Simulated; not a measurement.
A junction of Si and AlP (zinc blende or diamond type) with the (110) plane, the lattice of Si, an extra in-plane strain of -2 %, plain interfaces has a valence offset of -1.05 eV and a conduction offset of +0.02 eV (AlP less Si; cell of 7/7 layers).

Plane-wave PAW runs of the program at 420 eV without spin–orbit coupling: superlattices relaxed at PBE give the line-up of the potential, and HSE06 the edges of the strained bulks, on coarser meshes and at the points of PBE's edges. Conduction edges are the lowest valleys, and lattices are PBE's, which mostly lie over measured ones. Materials are held in the type named, stable or not, and perovskites are cubic and untilted by symmetry.

The pair is picked from cases where an offset moves by 0.05 eV or more; larger jumps than 0.2 eV per 1 % of strain, or 0.6 eV, are left out as doubtful line-ups.

**Question.** How do they change on going to an extra in-plane strain of +2 %, all else kept?

**Answer.** The valence offset moves by -0.05 eV to -1.10 eV, and the conduction offset moves by +0.09 eV to +0.11 eV.
